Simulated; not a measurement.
Input and output of a self-consistent single point for a (001) slab of MgTl (cut from a parent of space group no. 221; 6 atoms in the cell).

Level of theory: PBE (plane waves, PAW).

```yaml
crystal:
  lattice:
    - [3.62800, 0.00000, 0.00000]
    - [0.00000, 3.62800, 0.00000]
    - [0.00000, 0.00000, 25.07000]
  atoms:
    - { symbol: Mg, position: [0.00000, 0.00000, 0.39146] }
    - { symbol: Mg, position: [0.00000, 0.00000, 0.53618] }
    - { symbol: Mg, position: [0.00000, 0.00000, 0.68089] }
    - { symbol: Tl, position: [0.50000, 0.50000, 0.31911] }
    - { symbol: Tl, position: [0.50000, 0.50000, 0.46382] }
    - { symbol: Tl, position: [0.50000, 0.50000, 0.60854] }
```

Reference input (self-consistent single point, DFT, PBE, plane waves, default PAW files): kpoints.mp_grid.grid = 9 9 1; hamiltonian.xc = pbe; hamiltonian.pseudopotentials = {kind: paw} (the program's default PAW files); scf.occupations.method = gaussian; scf.occupations.width = 0.2 eV; efield.axis = 3; efield.dipole_correction = true. This run's input differs from it in these lines:

Input:
```diff
@@ -15,3 +15,3 @@
   mp_grid:
-    grid: [9, 9, 1]
+    grid: [7, 7, 1]
 hamiltonian:
```

Log, with long lists cut:

```
SCF iter   1: F=—  HF=-40103.161770 eV  |F-HF|=—  |Δ(HF+E_count)|=         —  Δρ=1.45e-3  dr2=2.43e-1  ethr=1.77e-3  p=0.021 e·Å  D=1.16e-2 V/Å  ΔV_dip=-0.29 eV  dr2_dipole=1.42e-1  V_vac-E_F(+/−)=3.53/3.81 eV  ⟨swp⟩=9.7  Hψ=1846  notcnv=0
all-band conjugate gradients solve this SCF's bands
efield: sawtooth ramp at fractional position 0.9500 (placed from the atoms, in the widest stretch of the axis that holds none …
   [... lines left out ...]
SCF iter   6: F=—  HF=-40103.152274 eV  |F-HF|=—  |Δ(HF+E_count)|=   6.44e-7  Δρ=8.36e-6  dr2=5.10e-7  ethr=1.16e-8  p=0.017 e·Å  D=9.30e-3 V/Å  ΔV_dip=-0.23 eV  dr2_dipole=1.23e-9  V_vac-E_F(+/−)=3.62/3.86 eV  ⟨swp⟩=2.0  Hψ=634  notcnv=0  defer=3
SCF iter   7: F=-40103.152274 eV  HF=-40103.152274 eV  |F-HF|=1.82e-10  |Δ(HF+E_count)|=   7.40e-8  Δρ=1.86e-6  dr2=3.03e-8  ethr=1.45e-10  p=0.017 e·Å  D=9.31e-3 V/Å  ΔV_dip=-0.23 eV  dr2_dipole=2.62e-10  V_vac-E_F(+/−)=3.62/3.86 eV  ⟨swp⟩=14.2  [...]
SCF 1 converged in 7 iterations: F = -40103.152274 eV  dr2 = 3.03e-8
Free energy (F): -40103.152274 eV
Internal energy: -40103.073504 eV  (E = F + TS)
E sigma→0 (E₀):  -40103.112889 eV
Entropy (-TS):   -0.078770 eV (-13.128 meV/atom)
Fermi energy:    1.992440 eV
Dipole field:    D = 0.009331 V/Å  (p = 0.017016 e·Å, saw-weighted, corrected)
Work function:   Φ+ = 3.6224 eV   Φ− = 3.8564 eV
Levels:          The Fermi level and band energies are counted from a zero that moves with the ramp; work functions are not
--- Forces (eV/Å), atoms counted from 1 ---
  atom   1  Mg     0.00000000     0.00000000     0.12374116
  atom   2  Mg    -0.00000000     0.00000000    -0.06818481
  atom   3  Mg    -0.00000000     0.00000000    -0.02083269
  atom   4  Tl     0.00000000     0.00000000    -0.27159101
  atom   5  Tl    -0.00000000     0.00000000    -0.04811297
  atom   6  Tl    -0.00000000     0.00000000     0.28497234
```

The run converged in 7 iterations. Against the reference run the free energy rises by 6.4 meV/atom and the largest force goes from 0.310 to 0.285 eV/Å. Single forces move more: that on atom 1 (Mg) goes from 0.029 to 0.124 eV/Å, and that on atom 5 (Tl) changes sign. The large force on atom 4 (Tl) also grows, from 0.195 to 0.272 eV/Å. The forces on the 7×7×1 mesh, large and small, are thus not converged with the k-points.

The starting cell comes from a database of published, mostly measured structures (it also holds non-ambient and calculated ones), without a prior relaxation at this level. The slab is cut from that crystal, and its faces are unrelaxed.
